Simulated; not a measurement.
# Alloy series in V

Consider V in the bcc (W type) structure (space group Im-3m, No. 229; a = 2.9587 Å).

The other end (x = 1) is Sc in the bcc (W type) structure (space group Im-3m, No. 229; the high-temperature phase of Sc): 23.87 Å³/atom, gap zero; at ambient conditions Sc is hcp.

Sc replaces a fraction x of V; each row is one arrangement (x, atoms in the cell, starting space group or random), fully relaxed.

All numbers come from DFT with PBEsol, PAW potentials and a 420 eV plane-wave cutoff, no SOC.

Candidates:
(a) x(Sc) = 0.25, 4 atoms, P4/mmm
(b) x(Sc) = 0.667, 3 atoms, I4/mmm
(c) x(Sc) = 0.5, 4 atoms, P4/nmm
(d) x(Sc) = 0.5, 4 atoms, Fd-3m
(e) x(Sc) = 0.75, 4 atoms, P4/mmm

Notes on the quantities. mixing energy: to 0.01 eV only: unlike meshes or grids; against bcc Sc, not the ambient hcp phase.

Problem. Order them by mixing energy, highest first.

Solution. (a) x(Sc) = 0.25, 4 atoms, P4/mmm (+0.33 eV/atom), (d) x(Sc) = 0.5, 4 atoms, Fd-3m (+0.31 eV/atom), (b) x(Sc) = 0.667, 3 atoms, I4/mmm (+0.15 eV/atom), (e) x(Sc) = 0.75, 4 atoms, P4/mmm (+0.13 eV/atom), (c) x(Sc) = 0.5, 4 atoms, P4/nmm (+0.04 eV/atom)

Other magnetic orders, which the real material may have, were not ruled out. Each cell is one ordered arrangement of few atoms, which overstates ordering effects compared with a random alloy. No phonon test of stability was made. Seeded moments were not kept for x(Sc) = 0.25, 4 atoms, P4/mmm, the base, x(Sc) = 0.5, 4 atoms, P4/nmm and x(Sc) = 0.5, 4 atoms, Fd-3m. Spin-polarised in the final run: Sc2V and Sc3V; the other runs are not. Sc has a high density of states at the Fermi level and may be magnetic at this level.
